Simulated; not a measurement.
A (0001) superlattice of 6 layers of MgO and 6 of ZnO (both in the wurtzite type), in-plane lattice that of GaN strained by +2 %; the cell holds Mg6O12Zn6 (MgO held in this type, which need not be the stable form). The layers are 15.5 Å (MgO) and 15.9 Å (ZnO) thick, and the averaged potential energy of an electron has a slope of +2.9 MV/cm × e in MgO.

The numbers are results of PBE (plane waves to 420 eV, PAW), not measurements. No spin–orbit coupling. Its k-point mesh 9×9×1, Fermi–Dirac width 0.01 eV.

What slope does periodicity ask of ZnO, and what drop builds up across MgO?

The potential must return over a period, so the slope in ZnO is −(+2.9) × 15.5 / 15.9 = -2.9 MV/cm × e if the steps at the two interfaces cancel; the supercell shows -2.4. The drop across MgO is 0.46 eV.
